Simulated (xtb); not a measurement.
xtb 6.7.1, GFN1-xTB: Cu(OMe)(k2OAc)(tmeda) (C[O][Cu]12([O]C(C)=[O]->1)<-[N](C)(C)CC[N]->2(C)C), charge 0, multiplicity 2, 37 atoms. The geometry is a generated start, not checked to be a minimum at this level.

```json
{
  "method": "GFN1-xTB",
  "--acc": "1 (default)",
  "--etemp (K)": "300 (default)",
  "detailed input (--input)": "none: ANC optimiser, Lindh (1995) Hessian, microcycle=20, maxdispl=1.0, hlow=0.01 (default)",
  "basis_functions": "110",
  "valence_electrons": "97"
}
```

Charge 0 and multiplicity 2 are set for this test and not shown to be the ground state. GFN-xTB has no spin term: --uhf 1 sets the occupations alone.

The structure is relaxed from this start with --opt LEVEL for the levels crude, sloppy, loose, lax, normal, tight, vtight, extreme, once each. Up to the end of the extreme run atoms move by at most 0.83 Å along an axis.

Problem. Which level is enough to come within 20 meV of the tightest end point?

Solution. sloppy: 13 cycles against 68, ending 14 meV above.

```
level    cycles  energy above the extreme run (meV)  gradient norm (eV/Å)
-------  ------  ----------------------------------  --------------------
crude         6                                  47                  0.31
sloppy       13                                  14                  0.16
loose        14                                  13                  0.15
lax          19                                  10                 0.065
normal       37                                 1.6                 0.043
tight        49                                0.32                 0.013
vtight       68                          under 0.01                0.0014
extreme      68                                   —                0.0014
```
